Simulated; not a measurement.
Consider a periodic stack without vacuum, fcc Al (0 0 1) on Ge0.875Sn0.125, ordered (0 0 1) (film strained to the substrate, faces as cut): substrate slab Sn2Ge20, film Al24, surface cells [[0, 1], [-1, 0]] and [[2, 0], [2, 2]], film strained by +2.9 and +2.9 %, faces Ge/Ge and Al/Al as cut (like faces can put a slab off its formula). Its start:

```xyz
46
Lattice="5.8825 0.0000 0.0114 0.0000 5.8825 -0.0367 -1.9021 -1.1657 28.0546" Properties=species:S:1:pos:R:3 pbc="T T T"
Sn     2.8617    -0.0971     5.1767
Ge    -0.0928     2.8408     5.1878
Ge     4.0758     4.4127     0.8584
Ge     1.2715     1.4576     0.8439
Ge    -0.1596    -0.0907     2.2257
Ge     2.7673     2.8416     2.3303
Ge     1.2351     4.2826     3.6321
Ge     4.3942     1.4684     3.6387
Sn     2.8296     0.0495    11.0566
Ge    -0.1151     2.9838    11.0659
Ge     4.4312     4.2883     6.7230
Ge     1.3475     1.4861     6.7252
Ge    -0.0286    -0.0599     8.1294
Ge     2.9041     2.8733     8.1133
Ge     1.3544     4.2859     9.4971
Ge     4.4658     1.5144     9.5146
Ge     4.2932     4.3525    12.6013
Ge     1.2045     1.5420    12.6119
Ge    -0.4132     0.2114    13.9688
Ge     2.5557     3.1601    13.9415
Ge     1.0640     4.6424    15.3913
Ge     3.9558     1.6360    15.4185
Al     0.7582     4.5928    19.2541
Al     3.6193     4.7021    19.1453
Al     0.6931     1.7853    19.1063
Al     3.6721     1.6697    19.3212
Al    -0.6158     0.1642    17.3762
Al     2.3610     0.2935    17.0401
Al    -0.5372     3.2132    16.9352
Al     2.3728     3.1314    17.3272
Al     0.6435     4.7253    23.2015
Al     3.5700     4.7728    23.0217
Al     0.6213     1.8165    23.0934
Al     3.5956     1.7651    23.1635
Al    -0.7393     0.2571    21.1865
Al     2.0770     0.3071    21.1555
Al    -0.8340     3.2501    21.1317
Al     2.1446     3.2005    21.2189
Al     0.7491     4.7035    27.2460
Al     3.6290     4.7508    26.9205
Al     0.6705     1.8364    26.8715
Al     3.6669     1.7520    27.3799
Al    -0.8366     0.3453    25.0624
Al     2.1215     0.3385    25.1344
Al    -0.8628     3.2785    25.0854
Al     2.1610     3.2817    25.0236
```

The start was prepared with a machine-learned potential, and the result is one local minimum, with the in-plane cell held and forces under 0.04 eV/Å; the film can end far from its bulk form.

All values below come from PBE (plane waves to 420 eV, PAW). Spin–orbit coupling is left out; the runs are not spin-polarised. Its k-point mesh 5×5×1, Fermi–Dirac width 0.05 eV.

**Question.** Predict the relaxed interface.

**Answer.** 
- period: 28.23 Å
- gaps between the outermost planes at the two interfaces: 1.67 and 1.66 Å
- Al–Ge contacts across the interfaces within 1.22 times the sum of covalent radii: 16, mean 2.73 Å
